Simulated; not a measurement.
## Response to strain in Ag

Consider Ag in the fcc (Cu type) structure (space group Fm-3m, No. 225; a = 4.148 Å; relaxed with 0.1 eV smearing). Axes: x, y, z lie along the cube axes.

Strains are applied to the cell and any free atomic positions relax; under biaxial strain the out-of-plane vector relaxes too.

Level of theory: PBE, scalar-relativistic without spin-orbit coupling.

Notes on the quantities. pressure: mean of the normal stresses, compression positive; energy relative to the base: free energy F.

| variant | pressure | energy relative to the base | volume per atom | space group |
|---|---|---|---|---|
| base | 0.0 GPa | 0 meV/atom | 17.85 Å³ | Fm-3m (No. 225) |
| biaxial strain −0.84 %, plane normal [001], relaxed out of plane | 0.4 GPa | +0.6 meV/atom | 17.77 Å³ | I4/mmm (No. 139) |
| biaxial strain +1.25 %, plane normal [001], relaxed out of plane | -0.5 GPa | +1.1 meV/atom | 17.95 Å³ | I4/mmm (No. 139) |
| biaxial strain +1.56 %, plane normal [110], relaxed out of plane | -1.3 GPa | +3.5 meV/atom | 18.13 Å³ | Immm (No. 71) |
| isotropic strain −4.58 % | 19.2 GPa | +120 meV/atom | 15.51 Å³ | Fm-3m (No. 225) |
| isotropic strain +3.79 % | -7.3 GPa | +55 meV/atom | 19.95 Å³ | Fm-3m (No. 225) |
| uniaxial strain ε_xx = −5.27 % | 5.8 GPa | +19 meV/atom | 16.91 Å³ | I4/mmm (No. 139) |
| uniaxial strain ε_zz = −4.96 % | 5.4 GPa | +17 meV/atom | 16.96 Å³ | I4/mmm (No. 139) |
| uniaxial strain ε_zz = −1.80 % | 1.7 GPa | +2.1 meV/atom | 17.53 Å³ | I4/mmm (No. 139) |
| uniaxial strain ε_zz = +0.14 % | -0.1 GPa | 0.0 meV/atom | 17.87 Å³ | I4/mmm (No. 139) |

A biaxial case was relaxed in a doubled cell and then solved in the primitive one. Whether these cells are dynamically stable was not tested.
